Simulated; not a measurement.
The parent structure is Pd in the fcc (Cu type) structure (space group Fm-3m, No. 225; relaxed with 0.1 eV smearing).

```xyz
1
Lattice="0.0000 1.9727 1.9727 1.9727 0.0000 1.9727 1.9727 1.9727 0.0000" Properties=species:S:1:pos:R:3 pbc="T T T"
Pd     0.0000     0.0000     0.0000
```

Cartesian axes are those of the cell as printed.

Method: Kohn–Sham DFT with the PBE functional, run with PAW and 420 eV plane waves, spin-orbit coupling left out, earlier PAW set.

One thing is altered: uniaxial strain ε_xx = −2.45 %, all other strain components held at zero, atoms relaxed at fixed cell.

Task: Estimate the effect on the energy relative to the base.

Result: The energy goes up by 6.1 meV/atom.

Task: How does this affect the stress?

Result: The stress (xx, yy, zz, yz, xz, xy; compression positive) amounts to (5.4, 4.0, 4.0, 0.0, 0.0, 0.0) GPa.

Whether these cells are dynamically stable was not tested. The final runs are not spin-polarised.
